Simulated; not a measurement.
La2NiO4 (within 0.1 Å of Cmce, No. 64, 28 atoms in the cell; start mp-21874; a measured phase of this formula has another space group), treated with HSE06 (PAW).

Run with plane-wave cutoff 460 eV, 4×4×2 k mesh (along the axes of the cell as run), Fermi–Dirac smearing 0.01 eV, spin-polarised start, scalar-relativistic PAW data made under PBE.

Cell (relaxed with PBEsol):

```cif
data_La8Ni4O16
_chemical_formula_sum 'La8 Ni4 O16'
_space_group_name_H-M_alt 'P 1'
_space_group_IT_number 1
_cell_length_a 5.38211
_cell_length_b 5.49853
_cell_length_c 12.37405
_cell_angle_alpha 90.000
_cell_angle_beta 90.000
_cell_angle_gamma 90.000
loop_
_space_group_symop_operation_xyz
  'x, y, z'
loop_
_atom_site_label
_atom_site_type_symbol
_atom_site_fract_x
_atom_site_fract_y
_atom_site_fract_z
_atom_site_occupancy
La1 La 0.00174 0.98897 0.63587 1
La2 La 0.99826 0.01103 0.36413 1
La3 La 0.99826 0.48897 0.86413 1
La4 La 0.00174 0.51103 0.13587 1
La5 La 0.49826 0.51103 0.63587 1
La6 La 0.50174 0.48897 0.36413 1
La7 La 0.50174 0.01103 0.86413 1
La8 La 0.49826 0.98897 0.13587 1
Ni1 Ni 0.00000 0.50000 0.50000 1
Ni2 Ni 0.00000 0.00000 0.00000 1
Ni3 Ni 0.50000 0.50000 0.00000 1
Ni4 Ni 0.50000 0.00000 0.50000 1
O1 O 0.25000 0.25000 0.50792 1
O2 O 0.75000 0.75000 0.49208 1
O3 O 0.75000 0.75000 0.99208 1
O4 O 0.25000 0.25000 0.00792 1
O5 O 0.25000 0.75000 0.98919 1
O6 O 0.75000 0.25000 0.01081 1
O7 O 0.75000 0.25000 0.51081 1
O8 O 0.25000 0.75000 0.48919 1
O9 O 0.99403 0.03918 0.82339 1
O10 O 0.00597 0.96082 0.17661 1
O11 O 0.00597 0.53918 0.67661 1
O12 O 0.99403 0.46082 0.32339 1
O13 O 0.50596 0.46082 0.82339 1
O14 O 0.49404 0.53918 0.17661 1
O15 O 0.49404 0.96082 0.67661 1
O16 O 0.50596 0.03918 0.32339 1
```

Problem. Give the computed band gap and smallest direct gap on the k points sampled.

Solution. 
* **band gap**: 2.93 eV (on the SCF k mesh)
* **smallest direct gap on the k points sampled**: 3.48 eV

Note: the magnetic order was assumed, not searched for or taken from measurement; cell and atoms aren't relaxed at this level (largest force component 0.13 eV/Å, pressure 4.8 GPa).

Spin–orbit coupling is not included.

Static lattice: no zero-point or thermal effects.

A start named mp-… is a Materials Project structure, which need not be a measured phase.

The program is a quantum-chemistry and plane-wave code.
